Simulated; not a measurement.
Take Li in the bcc (W type) structure (space group Im-3m, No. 229; relaxed with 0.1 eV smearing) as the base.

```
Li
1.0
   -1.73873     1.73873     1.73873
    1.73873    -1.73873     1.73873
    1.73873     1.73873    -1.73873
Li
1
Direct
  0.00000   0.00000   0.00000
```

Cartesian axes are those of the cell as printed.

All numbers come from r2SCAN/PAW, no spin-orbit coupling.

For the base:

* **Volume per atom**: 21.03 Å³

It is then changed as follows: compressive biaxial strain of 1.28 % in the plane normal to [001], as in epitaxy on a mismatched substrate; the out-of-plane cell vector and the atoms relax.

What happens to the in-plane stress and volume per atom?

The mean in-plane stress (compression positive) comes out as about 0.04 GPa, small because Li is soft; the volume per atom drops by 0.034 Å³ (21.03 Å³ → 20.99 Å³).

Whether these cells are dynamically stable was not tested.
